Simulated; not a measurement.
Start from TiC in the rock salt structure (space group Fm-3m, No. 225; a = 4.333 Å; relaxed with 0.1 eV smearing). Axes: x, y, z lie along the cube axes.

Computed with Kohn–Sham DFT with the PBE functional, run with PAW and 420 eV plane waves, scalar-relativistic without spin-orbit coupling.

Before the change:

The pressure is 0.0 GPa.

It is then changed as follows: the cell is compressed by 0.52 % along z with no lateral relaxation, atoms relaxed at fixed cell.

**Question.** What does the calculation give for the energy relative to the base after the change?

**Answer.** The energy increases by 0.4 meV/atom.

**Question.** Estimate the effect on the pressure.

**Answer.** The pressure (mean of the normal stresses, compression positive) goes from zero to 1.3 GPa.

The cells carry an imposed strain or load. Stability against distortions was not tested. The base started in Pnma and relaxed to Fm-3m at this level. All final runs are without spin polarisation.
